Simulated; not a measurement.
Start of a relaxation of Co-slab on MoS2 (a run towards one local minimum of the spacing) (MoS2 trigonal-prismatic (1H); the planes next to the gap being S below and Co above; layers strained to one cell; started ferromagnetic):

```yaml
crystal:
  lattice:
    - [6.30796, 0.00000, 0.00000]
    - [-3.15398, 5.46286, 0.00000]
    - [0.00000, 0.00000, 30.00500]
  atoms:
    - { symbol: S, position: [0.33333, 0.16667, 0.29995] }
    - { symbol: S, position: [0.33333, 0.66667, 0.29995] }
    - { symbol: S, position: [0.83333, 0.16667, 0.29995] }
    - { symbol: S, position: [0.83333, 0.66667, 0.29995] }
    - { symbol: Mo, position: [0.16667, 0.33333, 0.35194] }
    - { symbol: Mo, position: [0.16667, 0.83333, 0.35194] }
    - { symbol: Mo, position: [0.66667, 0.33333, 0.35194] }
    - { symbol: Mo, position: [0.66667, 0.83333, 0.35194] }
    - { symbol: S, position: [0.33333, 0.16667, 0.40393] }
    - { symbol: S, position: [0.33333, 0.66667, 0.40393] }
    - { symbol: S, position: [0.83333, 0.16667, 0.40393] }
    - { symbol: S, position: [0.83333, 0.66667, 0.40393] }
    - { symbol: Co, position: [0.38095, 0.90476, 0.50058], spin: 1.7 }
    - { symbol: Co, position: [0.23810, 0.19048, 0.50058], spin: 1.7 }
    - { symbol: Co, position: [0.52381, 0.61905, 0.50058], spin: 1.7 }
    - { symbol: Co, position: [0.80952, 0.04762, 0.50058], spin: 1.7 }
    - { symbol: Co, position: [0.66667, 0.33333, 0.50058], spin: 1.7 }
    - { symbol: Co, position: [0.95238, 0.76191, 0.50058], spin: 1.7 }
    - { symbol: Co, position: [0.09524, 0.47619, 0.50058], spin: 1.7 }
    - { symbol: Co, position: [0.33333, 0.66667, 0.56707], spin: 1.7 }
    - { symbol: Co, position: [0.19048, 0.95238, 0.56707], spin: 1.7 }
    - { symbol: Co, position: [0.47619, 0.38095, 0.56707], spin: 1.7 }
    - { symbol: Co, position: [0.76190, 0.80952, 0.56707], spin: 1.7 }
    - { symbol: Co, position: [0.61905, 0.09524, 0.56707], spin: 1.7 }
    - { symbol: Co, position: [0.90476, 0.52381, 0.56707], spin: 1.7 }
    - { symbol: Co, position: [0.04762, 0.23810, 0.56707], spin: 1.7 }
    - { symbol: Co, position: [0.38095, 0.90476, 0.63356], spin: 1.7 }
    - { symbol: Co, position: [0.23810, 0.19048, 0.63356], spin: 1.7 }
    - { symbol: Co, position: [0.52381, 0.61905, 0.63356], spin: 1.7 }
    - { symbol: Co, position: [0.80952, 0.04762, 0.63356], spin: 1.7 }
    - { symbol: Co, position: [0.66667, 0.33333, 0.63356], spin: 1.7 }
    - { symbol: Co, position: [0.95238, 0.76191, 0.63356], spin: 1.7 }
    - { symbol: Co, position: [0.09524, 0.47619, 0.63356], spin: 1.7 }
    - { symbol: Co, position: [0.33333, 0.66667, 0.70005], spin: 1.7 }
    - { symbol: Co, position: [0.19048, 0.95238, 0.70005], spin: 1.7 }
    - { symbol: Co, position: [0.47619, 0.38095, 0.70005], spin: 1.7 }
    - { symbol: Co, position: [0.76190, 0.80952, 0.70005], spin: 1.7 }
    - { symbol: Co, position: [0.61905, 0.09524, 0.70005], spin: 1.7 }
    - { symbol: Co, position: [0.90476, 0.52381, 0.70005], spin: 1.7 }
    - { symbol: Co, position: [0.04762, 0.23810, 0.70005], spin: 1.7 }
```

All values below come from PBE+D3(BJ) (plane waves to 420 eV, PAW). No spin–orbit coupling. Its k-point mesh 6×6×1, Fermi–Dirac width 0.05 eV. A dipole correction is on.

Held fixed: the whole cell; x and y of atoms 27, 28, 29, 30, 31, 32, 33, 34, 35, 36, 37, 38, 39, 40 are held; free forces relaxed under 0.02 eV/Å.

What does it relax into, and how much energy is released?

The energy falls by 1.582 eV, and the end has space group P3, which the start had and the run cannot lower; the largest move of an atom within the cell is 0.557 Å (S10).

```yaml
crystal:
  lattice:
    - [6.30796, 0.00000, 0.00000]
    - [-3.15398, 5.46286, 0.00000]
    - [0.00000, 0.00000, 30.00500]
  atoms:
    - { symbol: S, position: [0.33437, 0.16903, 0.31548] }
    - { symbol: S, position: [0.33333, 0.66667, 0.31510] }
    - { symbol: S, position: [0.83097, 0.16534, 0.31548] }
    - { symbol: S, position: [0.83466, 0.66563, 0.31548] }
    - { symbol: Mo, position: [0.16523, 0.33432, 0.36718] }
    - { symbol: Mo, position: [0.16909, 0.83477, 0.36718] }
    - { symbol: Mo, position: [0.66667, 0.33333, 0.36827] }
    - { symbol: Mo, position: [0.66568, 0.83091, 0.36718] }
    - { symbol: S, position: [0.32812, 0.16793, 0.42029] }
    - { symbol: S, position: [0.33333, 0.66667, 0.42249] }
    - { symbol: S, position: [0.83207, 0.16019, 0.42029] }
    - { symbol: S, position: [0.83981, 0.67188, 0.42029] }
    - { symbol: Co, position: [0.37983, 0.90088, 0.49253], spin: 1.7 }
    - { symbol: Co, position: [0.24305, 0.18720, 0.49142], spin: 1.7 }
    - { symbol: Co, position: [0.52105, 0.62017, 0.49253], spin: 1.7 }
    - { symbol: Co, position: [0.81280, 0.05585, 0.49142], spin: 1.7 }
    - { symbol: Co, position: [0.66667, 0.33333, 0.49438], spin: 1.7 }
    - { symbol: Co, position: [0.94415, 0.75695, 0.49142], spin: 1.7 }
    - { symbol: Co, position: [0.09912, 0.47895, 0.49253], spin: 1.7 }
    - { symbol: Co, position: [0.33333, 0.66667, 0.55887], spin: 1.7 }
    - { symbol: Co, position: [0.18878, 0.95129, 0.55838], spin: 1.7 }
    - { symbol: Co, position: [0.47547, 0.38119, 0.55897], spin: 1.7 }
    - { symbol: Co, position: [0.76251, 0.81122, 0.55838], spin: 1.7 }
    - { symbol: Co, position: [0.61881, 0.09428, 0.55897], spin: 1.7 }
    - { symbol: Co, position: [0.90572, 0.52453, 0.55897], spin: 1.7 }
    - { symbol: Co, position: [0.04871, 0.23749, 0.55838], spin: 1.7 }
    - { symbol: Co, position: [0.38095, 0.90476, 0.62814], spin: 1.7 }
    - { symbol: Co, position: [0.23810, 0.19048, 0.62811], spin: 1.7 }
    - { symbol: Co, position: [0.52381, 0.61905, 0.62814], spin: 1.7 }
    - { symbol: Co, position: [0.80952, 0.04762, 0.62811], spin: 1.7 }
    - { symbol: Co, position: [0.66667, 0.33333, 0.62804], spin: 1.7 }
    - { symbol: Co, position: [0.95238, 0.76190, 0.62811], spin: 1.7 }
    - { symbol: Co, position: [0.09524, 0.47619, 0.62814], spin: 1.7 }
    - { symbol: Co, position: [0.33333, 0.66667, 0.69491], spin: 1.7 }
    - { symbol: Co, position: [0.19048, 0.95238, 0.69474], spin: 1.7 }
    - { symbol: Co, position: [0.47619, 0.38095, 0.69480], spin: 1.7 }
    - { symbol: Co, position: [0.76190, 0.80952, 0.69474], spin: 1.7 }
    - { symbol: Co, position: [0.61905, 0.09524, 0.69480], spin: 1.7 }
    - { symbol: Co, position: [0.90476, 0.52381, 0.69480], spin: 1.7 }
    - { symbol: Co, position: [0.04762, 0.23810, 0.69474], spin: 1.7 }
```
